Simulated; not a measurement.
Given:

```xyz
2
Lattice="4.3192 0.0000 0.0000 0.0000 6.1083 0.0000 2.1596 3.0541 2.2206" Properties=species:S:1:pos:R:3 pbc="T T T"
Se     2.1596     1.5446     0.0000
Cd     0.0000    -0.0176     0.0000
```

No spin polarisation.

Computed with PBE (PAW, scalar-relativistic without spin-orbit coupling). Settings: 9×9×9 k-points, 0.05 eV Fermi–Dirac smearing.

Q: Predict the band gap, valence-band top at Γ, gap character and pressure.

A: The band gap is 0.48 eV and the valence-band top at Γ (three highest levels, from the VBM) comes out as 0.00, -0.02, -0.11 eV. The gap character is direct at Γ and the pressure (mean of the normal stresses, compression positive) is 6.7 kbar.

The cells carry an imposed strain or load. Stability against distortions was not tested. The cell was made from CdSe in the zinc blende structure (space group F-43m, No. 216) by this change: biaxial strain −1.42 %, plane normal [110], relaxed out of plane.
